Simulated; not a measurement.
# Several settings converged on a (001) slab of PbI2 (cut from a parent of space group no. 164; 6 atoms in the cell)

```xyz
6
Lattice="4.5828 0.0000 0.0000 -2.2914 3.9688 0.0000 0.0000 0.0000 24.7749" Properties=species:S:1:pos:R:3 pbc="T T T"
Pb     0.0000     0.0000     8.8800
I      0.0000     2.6459    10.7600
I      2.2914     1.3229     7.0000
Pb     0.0000     0.0000    15.8949
I      0.0000     2.6459    17.7749
I      2.2914     1.3229    14.0149
```

Base method: PBE (plane waves, PAW).

Base settings: basis.ecutwfc = 420 eV; kpoints.mp_grid.grid = 6 6 1; hamiltonian.xc = pbe; hamiltonian.pseudopotentials = {kind: paw} (the program's default PAW files); scf.occupations.method = fermi_dirac; scf.occupations.width = 0.01 eV.

The count of work is k-points × plane waves × bands × iterations; it is no time. 

**The vacuum**

The mesh stays at the base's, so the ladder's end is converged at best in this setting alone.

Only quantities that move along the ladder and can be compared are tabulated.

```tsv
vacuum between outermost atoms (Å)	free energy less the last step's (meV/atom)	largest difference of a force vector from the last step's (eV/Å)	gap on the mesh (eV)	count of work / last
3.0	11.89	0.205	2.142	0.34
4.0	-1.53	0.005	2.352	0.31
5.0	-1.09	0.006	2.423	0.34
6.0	-0.36	0.003	2.444	0.36
7.0	-0.08	0.001	2.448	0.38
8.0	-0.02	0.000	2.450	0.40
10.0	0.00	0.000	2.451	0.44
12.0	0.00	0.000	2.451	0.48
14.0	0.00	0.000	2.451	0.53
17.0	0.00	0.000	2.451	0.68
20.0	0.00	0.000	2.451	0.75
25.0	0.00	0.000	2.451	0.88
30.0	0.00	0.000	2.451	1.0
```

Smallest vacuum between outermost atoms (Å) that holds the forces within 0.02 eV/Å of the last step, with all finer ones: 4.0, at 0.31 of the last step's count of work; the step before is off by 0.20 eV/Å.

Smallest vacuum between outermost atoms (Å) that holds the gap on the mesh within 0.05 eV of the last step, with all finer ones: 5.0, at 0.34 of the last step's count of work; the step before is off by 0.099 eV.

Smallest vacuum between outermost atoms (Å) that holds the free energy within 2 meV/atom of the last step, with all finer ones: 4.0, at 0.31 of the last step's count of work; the step before is off by 12 meV/atom.

**The plane-wave cutoff**

The mesh stays at the base's, so the ladder's end is converged at best in this setting alone.

Only quantities that move along the ladder and can be compared are tabulated.

```tsv
basis.ecutwfc	free energy less the last step's (meV/atom)	largest difference of a force vector from the last step's (eV/Å)	gap on the mesh (eV)	count of work / last
210 eV	5054.54	0.109	2.535	0.14
250 eV	835.81	0.011	2.471	0.16
295 eV	84.59	0.006	2.453	0.21
355 eV	2.60	0.000	2.451	0.27
420 eV	0.94	0.000	2.451	0.31
505 eV	0.17	0.000	2.451	0.41
630 eV	0.05	0.000	2.451	0.57
840 eV	0.00	0.000	2.451	1.0
```

Coarsest basis.ecutwfc that holds the gap on the mesh within 0.05 eV of the last step, with all finer ones: 250 eV, at 0.16 of the last step's count of work; the step before is off by 0.084 eV.

Coarsest basis.ecutwfc that holds the forces within 0.005 eV/Å of the last step, with all finer ones: 355 eV, at 0.27 of the last step's count of work; the step before is off by 0.006 eV/Å.

Coarsest basis.ecutwfc that holds the free energy within 5 meV/atom of the last step, with all finer ones: 355 eV, at 0.27 of the last step's count of work; the step before is off by 85 meV/atom.

**The depth of the relaxed slab**

On the (001) slab of PbI2 (cut from a parent of space group no. 164; 3 atoms in the cell), and deeper slabs.

In this ladder: relax = atoms; relax.f_tol = 0.02 eV/Å.

The atoms relax in a fixed cell, so the spacing between layers can change too. Plain PBE lacks the dispersion forces that hold these layers together, so the relaxed spacing, and the gap's change with depth that hangs on it, isn't reliable.

The mesh stays at the base's, so the ladder's end is converged at best in this setting alone.

Only quantities that move along the ladder and can be compared are tabulated.

```csv
atoms,gap on the mesh (eV),relaxation steps
3,2.609,3
9,2.521,7
12,2.509,10
```

Smallest size among these rows (which lack the slab of 6 atoms) that holds the gap on the mesh within 0.05 eV of the last step, with all finer ones: 9; the step before is off by 0.10 eV.

On the base run: the starting cell has typed, rounded lattice constants, without a prior relaxation at this level. The slab is cut from that crystal, and its faces are unrelaxed. Its lattice was rescaled by up to half a per cent. Spin-orbit coupling is off. Spin polarisation is off, as suits closed-shell layers cut apart without breaking Pb–I bonds; a gap of a slab can lie between surface states.

Left out of this page: 1 run of the series outside the window shown, repeating another row's setting, or not comparable.

Keys are those of the program.
